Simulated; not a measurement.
Subject: the energy of one form of solid tetracyanoethylene (molecules of C6N4, reduced formula C3N2) over another. The value is E(A) − E(B), in meV per atom.

A: C3N2 (Im-3), 30 atoms in the cell; this is the cubic form of tetracyanoethylene, a molecular crystal, k-point mesh 5×5×5 on the run's own vectors.
```xyz
30
Lattice="-4.8551 4.8551 4.8551 4.8551 -4.8551 4.8551 4.8551 4.8551 -4.8551" Properties=species:S:1:pos:R:3 pbc="T T T"
N     -2.0966     2.6879     4.8551
C     -1.4441     3.6497     4.8551
C      4.1669     0.0000     0.0000
C      3.4110     1.2054     0.0000
N      2.7585     2.1672     0.0000
C      5.5433     0.0000     0.0000
C      1.4441     3.6497     4.8551
N      2.0966     2.6879     4.8551
C      6.2992     1.2054     0.0000
N      6.9517     2.1672     0.0000
N      4.8551    -2.0966     2.6879
C      4.8551    -1.4441     3.6497
C      0.0000     4.1669     0.0000
C      0.0000     3.4110     1.2054
N      0.0000     2.7585     2.1672
C      4.8551     0.6882     4.8551
C      4.8551     1.4441     3.6497
N      4.8551     2.0966     2.6879
C      0.0000     6.2992     1.2054
N      0.0000     6.9517     2.1672
N      2.6879     4.8551    -2.0966
C      3.6497     4.8551    -1.4441
C      0.0000     0.0000     4.1669
C      1.2054     0.0000     3.4110
N      2.1672     0.0000     2.7585
C      4.8551     4.8551     0.6882
C      3.6497     4.8551     1.4441
N      2.6879     4.8551     2.0966
C      1.2054     0.0000     6.2992
N      2.1672     0.0000     6.9517
```

B: C3N2 (P2₁/c), 20 atoms in the cell; this is the monoclinic form of tetracyanoethylene, a molecular crystal, k-point mesh 6×5×5 on the run's own vectors.
```yaml
crystal:
  lattice:
    - [0.00000, 6.09645, 0.00000]
    - [-7.12538, 0.00000, 0.05896]
    - [0.89138, 0.00000, 7.18791]
  atoms:
    - { symbol: N, position: [0.14808, 0.35097, 0.84156] }
    - { symbol: C, position: [0.12131, 0.20399, 0.89313] }
    - { symbol: C, position: [0.09222, 0.02218, 0.95241] }
    - { symbol: C, position: [0.26245, 0.88815, 0.90802] }
    - { symbol: N, position: [0.40454, 0.78173, 0.87088] }
    - { symbol: C, position: [0.90778, 0.97782, 0.04759] }
    - { symbol: C, position: [0.73755, 0.11185, 0.09198] }
    - { symbol: N, position: [0.59546, 0.21827, 0.12912] }
    - { symbol: C, position: [0.87869, 0.79601, 0.10687] }
    - { symbol: N, position: [0.85192, 0.64903, 0.15844] }
    - { symbol: N, position: [0.64808, 0.14903, 0.65844] }
    - { symbol: C, position: [0.62131, 0.29601, 0.60687] }
    - { symbol: C, position: [0.59222, 0.47782, 0.54759] }
    - { symbol: C, position: [0.76245, 0.61185, 0.59198] }
    - { symbol: N, position: [0.90454, 0.71827, 0.62912] }
    - { symbol: C, position: [0.40778, 0.52218, 0.45241] }
    - { symbol: C, position: [0.23755, 0.38815, 0.40802] }
    - { symbol: N, position: [0.09546, 0.28173, 0.37088] }
    - { symbol: C, position: [0.37869, 0.70399, 0.39313] }
    - { symbol: N, position: [0.35192, 0.85097, 0.34156] }
```

Plane-wave PAW calculations with the program, its default PAW set, cutoff 420 eV, 500 eV for r2SCAN. The structures are at rest with PBE+D3(BJ); other levels are single points on them. HSE06 runs on coarser k-point meshes, mended by the PBE difference between the two meshes. Neutral cells; Fermi-Dirac smearing of at most 0.05 eV in the solids, energies taken to zero width. The lattices are those relaxed with PBE+D3(BJ), so at other levels the solids can be strained, which adds to the spread. Larger cells are relaxed from a start prepared with the learned potential CHGNet, on a coarser mesh till forces fall under 0.03 eV/Å, which some starts already meet. A dispersion term (D3(BJ), or D4 for r2SCAN) was computed beside these levels and is taken off wherever the name lacks it. Nuclei at rest; no vibrational terms. Cells are local rest points, mostly with their start's symmetry.

Question: Give the value at the level HSE06.

Answer: -3 meV/atom for A less B. This is without a dispersion term, which matters in a molecular crystal, so the small value alone doesn't settle the order.

Question: How does the value move with the functional?

Answer: 
| Level | value (meV/atom) | less HSE06 |
|---|---|---|
| PBE | -2 | 1 |
| PBE+D3(BJ) | -6 | -3 |
| r2SCAN | -6 | -3 |

All levels shown put A slightly lower. The span of 4 meV/atom is small, but as large as the value itself: adding D3(BJ) to PBE alone moves it from -2 to -6 meV/atom.
